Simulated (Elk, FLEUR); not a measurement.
**Sm3Pd (Pm-3m, 4 atoms in the cell) computed with different codes at matched settings**

Self-consistent single point.

```
CELL_PARAMETERS angstrom
      4.79142     0.00000     0.00000
      0.00000     4.79142     0.00000
      0.00000     0.00000     4.79142
ATOMIC_POSITIONS crystal
  Sm 0.00000 0.50000 0.50000
  Sm 0.50000 0.00000 0.50000
  Sm 0.50000 0.50000 0.00000
  Pd 0.00000 0.00000 0.00000
```
Moments meant for the start (each program seeds them in its own way; μB, in the order of the atoms Sm Sm Sm Pd): 5.0 5.0 5.0 0.0.

All programs got the same cell, k-point mesh and kind of occupations, and the same starting moments (in FLEUR's words: jspins = 2; fermiSmearingEnergy = 0.00367493 Htr; mesh (inpgen div1-3) = 7 7 7); potentials, basis and cutoffs are each program's usual ones.

```json
[
 {"code": "FLEUR", "model": "PBEsol, all-electron FLAPW (FLEUR), scalar-relativistic valence", "size of the net moment (μB/atom)": "4.88", "cutoff": "Kmax 3.8 1/bohr"},
 {"code": "Elk", "model": "PBEsol, all-electron FP-LAPW, Elk's shipped species files, default APW+lo basis", "size of the net moment (μB/atom)": "4.91", "cutoff": "default"}
]
```

The spread over the programs that give each value: size of the net moment within 0.03 μB/atom.

The starting cell comes from a database of computed structures (which also holds hypothetical and non-ambient phases and stackings), without a prior relaxation at this level. On FLEUR's run: Spin-orbit coupling is off. The magnetic order is the one reached from the typed start; others were not searched systematically. With U or open f shells several self-consistent states can exist. The f electrons are in the valence without U or exact exchange, which can misplace them near the Fermi level. Spin-orbit terms, which matter for f shells, are left out. Values depend on the basis (sphere radii, cutoffs, local orbitals), which need not be converged.

Q: Why do the programs differ, and what cannot be compared?

A: Both programs treat all electrons, so no pseudopotentials are involved. Differences of this kind can come from what each basis and cutoff leave unconverged. The zero of the Fermi level follows each program's conventions, and all-electron total energies depend on the basis and on how core and relativity are treated, so neither is compared here. The usual bases taken here (sphere radii, linearisation, local orbitals, empty states) were not tested for convergence, so neither program's value is a reference for the other. Site moments depend on each program's spheres or projections; the total moment of the cell does not.

Left out of this page: unnamed code (with a known weakness of the program); Quantum ESPRESSO (stopped by limits of time or memory).
